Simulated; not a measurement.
Consider this model of amorphous Si₂₄O₅₁B₂.

```
CELL_PARAMETERS angstrom
     10.47639     0.00000     0.00000
      0.00000    10.47639     0.00000
      0.00000     0.00000    10.47639
ATOMIC_POSITIONS crystal
  Si 0.71068 0.86446 0.10149
  Si 0.14998 0.51984 0.50735
  Si 0.33552 0.61533 0.70363
  Si 0.57413 0.51951 0.85447
  Si 0.01002 0.19824 0.87552
  Si 0.47463 0.22170 0.54417
  Si 0.80620 0.55555 0.26241
  Si 0.96143 0.16854 0.59997
  Si 0.37462 0.97460 0.43051
  Si 0.29681 0.05058 0.18533
  Si 0.49829 0.02026 0.00562
  Si 0.24644 0.87482 0.65599
  Si 0.08342 0.54016 0.21933
  Si 0.58453 0.45890 0.37531
  Si 0.53588 0.74277 0.30858
  Si 0.09974 0.83057 0.17600
  Si 0.81895 0.70631 0.86606
  Si 0.52566 0.23437 0.82467
  Si 0.93546 0.87075 0.64804
  Si 0.10256 0.26668 0.11848
  Si 0.07361 0.63956 0.74914
  Si 0.92592 0.04864 0.08766
  Si 0.54210 0.55382 0.13709
  Si 0.28600 0.09258 0.84231
  O  0.09315 0.80564 0.69761
  O  0.11499 0.67578 0.14188
  O  0.11970 0.57869 0.36748
  O  0.86200 0.20532 0.49877
  O  0.45734 0.85524 0.37624
  O  0.96630 0.25244 0.73953
  O  0.85523 0.68537 0.33384
  O  0.32595 0.25913 0.56547
  O  0.21176 0.59210 0.80144
  O  0.57801 0.13025 0.92834
  O  0.46059 0.67773 0.18777
  O  0.01503 0.91846 0.07807
  O  0.46932 0.55217 0.74312
  O  0.02778 0.83857 0.31605
  O  0.05337 0.31142 0.97625
  O  0.91309 0.81102 0.50950
  O  0.25907 0.89465 0.50493
  O  0.44992 0.05700 0.14905
  O  0.28344 0.01174 0.70998
  O  0.93423 0.50043 0.19605
  O  0.50215 0.54375 0.98943
  O  0.55458 0.20569 0.67634
  O  0.90296 0.10678 0.94442
  O  0.47859 0.07359 0.49139
  O  0.70384 0.60455 0.83674
  O  0.60017 0.36748 0.85363
  O  0.29280 0.06950 0.33846
  O  0.95051 0.01832 0.66305
  O  0.13789 0.10780 0.87321
  O  0.78881 0.99458 0.13858
  O  0.22950 0.17345 0.11763
  O  0.51412 0.43458 0.23471
  O  0.23764 0.90457 0.16909
  O  0.53602 0.34495 0.46770
  O  0.56031 0.61750 0.40571
  O  0.28973 0.56836 0.56182
  O  0.36711 0.22707 0.83907
  O  0.69877 0.57618 0.14831
  O  0.74057 0.45519 0.36197
  O  0.66074 0.81221 0.24040
  O  0.11984 0.15937 0.56610
  O  0.58734 0.89442 0.01064
  O  0.34886 0.77052 0.70659
  O  0.96141 0.63505 0.85470
  O  0.83371 0.81055 0.74930
  O  0.79829 0.77199 0.00581
  O  0.15055 0.40195 0.18499
  O  0.36192 0.99206 0.93465
  O  0.99074 0.16598 0.17256
  O  0.14218 0.36874 0.49352
  O  0.04312 0.57155 0.61317
  B  0.93342 0.77747 0.38359
  B  0.19699 0.25874 0.54078
```

Methods: PBE, scalar-relativistic without spin-orbit coupling; r2SCAN, scalar-relativistic without spin-orbit coupling; HSE06, scalar-relativistic without spin-orbit coupling. Neutral PBE cell, which sets geometry, pressure and energy: sampling: a 2×2×2 Γ-centred mesh; Fermi-Dirac width 0.02 eV; no spin polarisation. Exact exchange is cut at the faces of this 10 Å cell, which leaves hybrid gaps a finite-size error.

A CHGNet melt-quench gave the starting glass, which DFT then relaxed. O atoms were pushed apart during the dynamics, to hinder bonds among them. The hot cell started wider than the set density and was brought back towards it in steps. It is the lowest in DFT energy of 2 quenches. It is a model cell: composition and starting density were chosen by hand, and all elements were melted together. No dispersion term was used. Cooling ran many orders faster than in experiment, which tends to leave more defects and strain. A cell of this size samples the disorder only roughly. The volume was held where the preparation left it.

### Question
Give the pressure, the energy against reference phases and the spacing of the highest filled and lowest empty levels.

### Answer

The pressure on a 2×2×2 Γ-centred mesh is 0.04 GPa and the largest force and stress component on that mesh (the relaxation ran on the zone centre alone) is 0.02 eV/Å and 2.4 GPa. The energy relative to alpha cristobalite + B2O3 (P3_121) (lowest mix at this level among the phases computed, not always the ambient ones) comes out as 0.161 eV/atom and the level gap on a 2×2×2 Γ-centred mesh (PBE) comes out as 2.36 eV. The level gap at the zone centre (PBE) is 2.35 eV. The level gap at the zone centre (r2SCAN) comes out as 2.92 eV and the level gap at the zone centre (HSE06) is 3.96 eV. The distance between the nearest levels spread over more than a fifth of the atoms or a third of the atoms of their main element (six at least) (PBE, zone centre) is 4.99 eV.

### Question
At PBE and the zone centre, how localised are the states just below and above the Fermi level (participation number: the atoms over which a state spreads)?

### Answer
The highest filled state is spread over 1.4 atoms' worth, largest on O28, with weights by element (charge in smoothed Voronoi cells) O 0.92, Si 0.08, B 0.00. The lowest empty state is spread over 44.0 atoms' worth, largest on O25, with weights by element (charge in smoothed Voronoi cells) O 0.67, Si 0.32, B 0.01.

At PBE the levels at the filled edge of the gap are localised (band-tail or defect states), and the nearest spread-out levels lie 5.0 eV apart at the zone centre.

Cut-offs for bonds: Si-Si 2.60 Å, Si-O 2.00 Å, Si-B 2.28 Å, O-O 1.58 Å, O-B 1.80 Å, B-B 1.97 Å. Two cations that share two anions don't count as bonded, nor two that share one unless they lie closer than Si-Si 2.38 Å, Si-B 2.09 Å, B-B 1.80 Å.

Added carriers, by PBE, scalar-relativistic without spin-orbit coupling on the zone centre alone. Charged cells keep the cell fixed and stand in a uniform background, with no image correction, at a width of 0.01 eV; where the count is odd the moment is locked at 1 μB, unless the neutral cell bore moments. Each starts from the undistorted neutral geometry alone. PBE's self-interaction favours spread-out carriers, so it can miss traps that a hybrid finds.

### Question
What happens at PBE when the cell takes an extra electron and the atoms relax?

### Answer
Relaxation lowers the charged cell by 1.50 eV. The largest moves are O43 0.78 Å, O25 0.75 Å, O68 0.65 Å, O29 0.64 Å. The level that holds the added charge spreads over 3.2 atoms' worth, most on Si12 (weight 0.53): a localised (trapped) carrier, which neighbours of that atom can share. Bonds broken: Si12-O25. Made neutral again at that geometry, the cell lies +1.59 eV from the neutral start (a closed shell was imposed there, with levels 0.09 eV apart, so this is an upper bound).

### Question
What happens at PBE when the cell takes a hole and the atoms relax?

### Answer
Relaxation lowers the charged cell by 0.63 eV. The largest moves are O28 0.20 Å, Si8 0.18 Å, O65 0.16 Å, O52 0.09 Å. The level that was emptied spreads over 1.6 atoms' worth, most on O28 (weight 0.79): a localised (trapped) carrier, which neighbours of that atom can share. No bond crosses its cut-off with a change of over 0.15 Å. Made neutral again at that geometry, the cell lies +0.84 eV from the neutral start.

A PBE run started with 1 μB on atoms that lack a bond or may hold spare charge lost its moments; other starts weren't tried.
